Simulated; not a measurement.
## PbSe in the rock salt structure (space group Fm-3m, No. 225)

```
CELL_PARAMETERS angstrom
      0.00000     3.05080     3.05080
      3.05080     0.00000     3.05080
      3.05080     3.05080     0.00000
ATOMIC_POSITIONS crystal
  Se 0.00000 0.00000 0.00000
  Pb 0.50000 0.50000 0.50000
```

Computed with PBEsol (PAW; 420 eV plane waves; scalar-relativistic without spin-orbit coupling). Settings: 9×9×9 k-points, 0.05 eV Fermi–Dirac smearing.

* **Volume per atom**: 28.39 Å³
* **Density**: 8.37 g/cm³
* **Band gap**: 0.17 eV, direct at L
* **Electron mass**: 0.066 mₑ along k, 0.12 mₑ across
* **Hole mass**: 0.072 mₑ along k, 0.094 mₑ across
* **Lowest conduction-band minima above the VBM**: L along ⟨111⟩ 0.17 eV; a point along ⟨110⟩, about 0.6 Å⁻¹ from Γ 1.03 eV
* **Total energy**: -8590.108 eV/atom (σ→0; compares only within this code and set-up)

With Pb present, leaving out spin-orbit coupling can change the band edges. Effective masses come from finite differences of ±0.01 Å⁻¹. Along k means along the line from Γ to the band edge. Stability against distortions was not tested. PbSe really is a narrow-gap semiconductor, but the size of so small a gap depends strongly on the functional and on spin-orbit coupling.
